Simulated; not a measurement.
A run: ZnCu2SnS4 with a change (tensor shear ε_xz = +0.40 %); the program, PBE, PAW, cutoff 420 eV, no spin-orbit coupling.

Input:

Input:
```yaml
crystal:
  lattice:
    - [-2.712265463, 2.7341355173, 5.4565770239]
    - [2.7560055716, -2.7341355173, 5.4784501081]
    - [2.712265463, 2.7341355173, -5.4565770239]
  atoms:
    - { symbol: Cu, position: [0, 0, 0] }
    - { symbol: Cu, position: [0.75, 0.25, 0.5] }
    - { symbol: Zn, position: [0.25, 0.75, 0.5] }
    - { symbol: Sn, position: [0.5, 0.5, 0] }
    - { symbol: S, position: [0.3710565214, 0.8956811711, 0.0079452171] }
    - { symbol: S, position: [0.1043188289, 0.112264046, 0.4753753503] }
    - { symbol: S, position: [0.887735954, 0.3631113043, 0.9920547829] }
    - { symbol: S, position: [0.6368886957, 0.6289434786, 0.5246246497] }
basis: { ecutwfc: 420, ecutrho_ratio: 4, xc_grid: 2, fft_grid_basis: typed }
kpoints: { mp_grid: { grid: [9, 9, 9] } }
hamiltonian:
  xc: pbe
  dispersion: none
  pseudopotentials: { kind: paw }
scf: { occupations: { method: fermi_dirac, width: 0.05 }, convergence: { dr2_threshold: 0.0000000008 } }
relax: { f_tol: 0.005, max_steps: 50 }
output: { forces: true, stress: true }
checkpoint: { write: state.ck, write_every: 1000 }
```

Output (explanatory and most iteration lines left out):

```
Relaxation: its limit of steps is 50 (relax.max_steps)
Pseudopotential: Cu, paw, valence charge 19
Pseudopotential: Zn, paw, valence charge 12
Pseudopotential: Sn, paw, valence charge 14
Pseudopotential: S, paw, valence charge 6
Crystal: 8 atoms, lattice volume = 163.487 Å³
Basis set: ecut = 420 eV, 3179 PW (Γ), exchange–correlation on 90×90×90 points (8 copies of the dense FFT grid, shifted against one another)
Bands: 53, of which v1, the nominal top of the filled ones, is band 44 counted from 1 (43 counted from 0)
Symmetry: 1 space group operations
Space group: P1 (ITA 1), of the structure as read, at distance tolerance 5.5e-5 Å
k-points: 365 of 729 (time reversal used)
Functional: x = pbe(κ = 0.804, μ = 0.2195149727645171), c = pbe(β = 0.06672455060314922)
SCF iter   1: F=—  HF=-26205.549695 eV  |F-HF|=—  |Δ(HF+E_count)|=         —  Δρ=1.21e-3  dr2=1.90e-3  ethr=1.77e-3  ⟨swp⟩=6.8  Hψ=79554  notcnv=0  defer=264
SCF iter   2: F=—  HF=-26205.550461 eV  |F-HF|=—  |Δ(HF+E_count)|=   7.66e-4  Δρ=1.37e-3  dr2=1.75e-3  ethr=2.16e-6  ⟨swp⟩=2.7  Hψ=39280  notcnv=0  defer=841
SCF 1 converged in 11 iterations: F = -26205.550405 eV  dr2 = 3.41e-10
relax step   1: F+E_penalty+E_count = -26205.55040515 eV  Δ(F+E_penalty+E_count) = +0.000e0 eV  max|allowed force component| = 8.081e-2 eV/Å  Δτ_max = 0.0000 Å  (11 SCF iters, accepted)
Crystal: 8 atoms, lattice volume = 163.487 Å³
SCF iter   1: F=—  HF=-26205.550827 eV  |F-HF|=—  |Δ(HF+E_count)|=         —  Δρ=2.34e-4  dr2=5.96e-5  ethr=6.77e-8  ⟨swp⟩=2.0  Hψ=59459  notcnv=0  defer=1279
SCF iter   2: F=—  HF=-26205.550835 eV  |F-HF|=—  |Δ(HF+E_count)|=   7.34e-6  Δρ=1.18e-4  dr2=1.80e-5  ethr=6.77e-8  ⟨swp⟩=2.0  Hψ=19891  notcnv=0  defer=1279
SCF 2 converged in 9 iterations: F = -26205.550869 eV  dr2 = 3.04e-10
relax step   2: F+E_penalty+E_count = -26205.55086852 eV  Δ(F+E_penalty+E_count) = -4.634e-4 eV  max|allowed force component| = 2.751e-2 eV/Å  Δτ_max = 0.0056 Å  (9 SCF iters, accepted)
Crystal: 8 atoms, lattice volume = 163.487 Å³
SCF iter   1: F=—  HF=-26205.550683 eV  |F-HF|=—  |Δ(HF+E_count)|=         —  Δρ=5.92e-4  dr2=2.44e-4  ethr=5.51e-6  ⟨swp⟩=3.1  Hψ=40181  notcnv=0  defer=1268
SCF iter   2: F=—  HF=-26205.550647 eV  |F-HF|=—  |Δ(HF+E_count)|=   3.61e-5  Δρ=3.22e-4  dr2=7.86e-5  ethr=2.78e-7  ⟨swp⟩=2.1  Hψ=35369  notcnv=0  defer=1268
SCF 3 converged in 9 iterations: F = -26205.550691 eV  dr2 = 3.16e-10
relax step   3: F+E_penalty+E_count = -26205.55069132 eV  Δ(F+E_penalty+E_count) = +1.772e-4 eV  max|allowed force component| = 3.320e-2 eV/Å  Δτ_max = 0.0087 Å  (9 SCF iters, rejected (line search))
Crystal: 8 atoms, lattice volume = 163.487 Å³
SCF iter   1: F=—  HF=-26205.551084 eV  |F-HF|=—  |Δ(HF+E_count)|=         —  Δρ=4.86e-4  dr2=1.72e-4  ethr=2.04e-6  ⟨swp⟩=3.6  Hψ=51077  notcnv=0  defer=1278
SCF iter   2: F=—  HF=-26205.551057 eV  |F-HF|=—  |Δ(HF+E_count)|=   2.76e-5  Δρ=2.65e-4  dr2=5.55e-5  ethr=1.96e-7  ⟨swp⟩=1.0  Hψ=22295  notcnv=0  defer=1278
SCF 4 converged in 10 iterations: F = -26205.551106 eV  dr2 = 1.38e-10
relax step   4: F+E_penalty+E_count = -26205.55110648 eV  Δ(F+E_penalty+E_count) = -2.380e-4 eV  max|allowed force component| = 9.733e-3 eV/Å  Δτ_max = 0.0043 Å  (10 SCF iters, accepted)
Crystal: 8 atoms, lattice volume = 163.487 Å³
SCF iter   1: F=—  HF=-26205.551091 eV  |F-HF|=—  |Δ(HF+E_count)|=         —  Δρ=1.99e-4  dr2=2.10e-5  ethr=2.26e-7  ⟨swp⟩=3.7  Hψ=53050  notcnv=0  defer=1278
SCF iter   2: F=—  HF=-26205.551106 eV  |F-HF|=—  |Δ(HF+E_count)|=   1.49e-5  Δρ=1.04e-4  dr2=6.19e-6  ethr=2.39e-8  ⟨swp⟩=1.0  Hψ=22265  notcnv=0  defer=1278
SCF 5 converged in 8 iterations: F = -26205.551141 eV  dr2 = 3.36e-10
relax step   5: F+E_penalty+E_count = -26205.55114106 eV  Δ(F+E_penalty+E_count) = -3.458e-5 eV  max|allowed force component| = 4.584e-3 eV/Å  Δτ_max = 0.0029 Å  (8 SCF iters, accepted)
SCF converged after 8 iterations
Free energy (F): -26205.551141 eV
Internal energy: -26205.550440 eV  (E = F + TS)
E sigma→0 (E₀):  -26205.550790 eV
Entropy (-TS):   -0.000702 eV (-0.088 meV/atom)
Fermi energy:    7.945164 eV
--- Forces (eV/Å), atoms counted from 1 ---
  atom   1  Cu    -0.00001717     0.00001738    -0.00002556
  atom   2  Cu     0.00068053     0.00007208    -0.00002806
  atom   3  Zn     0.00070061    -0.00148014    -0.00003250
  atom   4  Sn    -0.00025741     0.00458417     0.00012947
  atom   5  S      0.00102491    -0.00184360     0.00454160
  atom   6  S     -0.00157970     0.00017367    -0.00211143
  atom   7  S      0.00103511    -0.00189613    -0.00427922
  atom   8  S     -0.00158569     0.00037349     0.00180568
--- Stress (GPa, compression-positive) ---
       -0.004229      -0.000070      -0.329442
       -0.000070      -0.003757       0.000430
       -0.329442       0.000430       0.002034
  P = ⅓ Tr σ = -0.0020 GPa (-0.020 kbar)
--- Relaxed structure (5 steps of the walk, 4 accepted, 0 SCFs on fresh bases) ---
  atoms:
    - { symbol: Cu, position: [-0.0012886852230517747, -9.312801068156347e-5, -0.001376187798414912] }
    - { symbol: Cu, position: [0.7490606319683418, 0.2499932504609329, 0.49904765400415596] }
    - { symbol: Zn, position: [0.24967429713847344, 0.7503661469745249, 0.5000471283341579] }
    - { symbol: Sn, position: [0.4993636947813442, 0.49971112869408757, -0.0009322389979487507] }
    - { symbol: S, position: [0.3718018802873268, 0.8955651821715458, 0.00893836304885522] }
    - { symbol: S, position: [0.1050649720183311, 0.11228890304419994, 0.4759843830053225] }
    - { symbol: S, position: [0.8888558635779382, 0.3633391888423031, 0.9930535101532129] }
    - { symbol: S, position: [0.637467345451296, 0.6288293278230872, 0.5252373882506588] }
```

The cells carry an imposed strain or load. No phonon test of stability was made. All final runs are without spin polarisation. The cell was made from ZnCu2SnS4 (space group I-4, No. 82) by this change: tensor shear ε_xz = +0.40 %.
